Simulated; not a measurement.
The reference is SnO in the litharge type structure (space group P4/nmm, No. 129; a = 3.8371 Å, c = 4.7586 Å; layered, stacked along the Cartesian z axis). Axes: x, y, z lie along a, b, c of the conventional cell.

Computed with PBE-D3(BJ) (PAW, spin-orbit coupling left out).

Base values:

The gap character is absent and the shortest interatomic distance is 2.241 Å.

The change: tensile biaxial strain of 1.35 % in the plane normal to [001], as in epitaxy on a mismatched substrate; the out-of-plane cell vector and the atoms relax.

### Question
Estimate the effect on the gap character and shortest interatomic distance.

### Answer
The gap character goes from absent to indirect, k = (0.083, 0.083, 0) in the run's primitive reciprocal basis → M; the shortest interatomic distance increases by 0.013 Å (2.241 Å → 2.254 Å).

Real unstrained SnO is a semiconductor with an indirect gap. PBE underestimates gaps and here makes the bands overlap by about 0.01 eV, so the change from gapless to gapped is a result of the functional, not a real metal-to-semiconductor transition. No phonon test of stability was made. The final runs are not spin-polarised.
